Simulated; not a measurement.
Start from BeTe in the zinc blende structure (space group F-43m, No. 216; a = 5.6569 Å). Axes: x, y, z lie along the cube axes.

Calculations: r2SCAN (PAW, no spin-orbit coupling).

A first run, uniaxial strain ε_yy = −2.26 %, gives secant values C11 ≈ 100 GPa and C12 ≈ 42 GPa from its stress. A second run applies isotropic strain −1.73 %.

Task: What does linear elasticity predict for the bulk modulus −ΔP/(ΔV/V₀) in the second run, and what does the run give?

Result: Linear elasticity: (C11 + 2 C12)/3 = 61 GPa. The run gives 67 GPa; any difference comes from nonlinear terms at these strains and numerical noise.

Whether these cells are dynamically stable was not tested.
